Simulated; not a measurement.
**Au: point defects**

Consider an 8-atom supercell of Au in the fcc (Cu type) structure (space group Fm-3m, No. 225; a = 4.1573 Å) at its relaxed geometry.

One neutral defect a cell, atoms relaxed at fixed cell.

Calculations: PBE (PAW; 420 eV plane waves; no spin-orbit coupling), earlier PAW set.

| variant | pressure | largest displacement of a host atom from its site in the perfect cell |
|---|---|---|
| perfect supercell | 0.0 GPa | – |
| W on a Au site, symmetric start | -2.3 GPa | 0.00 Å |
| Au vacancy, symmetric start | -5.3 GPa | 0.00 Å |
| H interstitial (started 2.08 Å from the nearest host atom) | 5.0 GPa | 0.07 Å |
| Rh on a Au site, symmetric start | -4.0 GPa | 0.00 Å |
| Li interstitial (started 1.77 Å from the nearest host atom) | 15.2 GPa | 0.11 Å |

The cell is small, so the values are those of an ordered compound at a high defect concentration; dilute-limit values will differ. Defects with a symmetric start kept the site's symmetry and may sit on a saddle; the others started slightly shaken. All final runs are without spin polarisation.
